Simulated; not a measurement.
Base system: Li in the bcc (W type) structure (space group Im-3m, No. 229; a = 3.4345 Å).

The other end (x = 1) is Na in the bcc (W type) structure (space group Im-3m, No. 229): 36.25 Å³/atom, gap zero.

Method: PBEsol (PAW; 420 eV plane waves; no spin-orbit coupling), earlier PAW set.

Before the change:

| Quantity | Value |
|---|---|
| Shortest interatomic distance | 2.974 Å |
| Band gap | zero |

The change: Na replaces 75.0 % of the Li, ordered in a cell of 4 atoms (starting symmetry Immm) and fully relaxed.

Starting cell:

```xyz
4
Lattice="0.0000 0.0000 -4.0104 -4.0104 4.0104 0.0000 6.0156 2.0052 2.0052" Properties=species:S:1:pos:R:3 pbc="T T T"
Li     0.0000     0.0000     0.0000
Na    -2.0052     2.0052    -2.0052
Na     0.0000     4.0104     0.0000
Na     2.0052     2.0052    -2.0052
```

How does this affect the mixing energy?

The mixing energy comes out as +0.03 eV/atom (to 0.01 eV only: unlike meshes or grids).

What does the calculation give for the shortest interatomic distance after the change?

The shortest interatomic distance goes up by 0.3732 Å, from 2.974 Å to 3.348 Å.

Predict the new band gap.

The band gap remains zero.

Each cell is one ordered arrangement of few atoms, which overstates ordering effects compared with a random alloy. Stability against distortions was not tested.
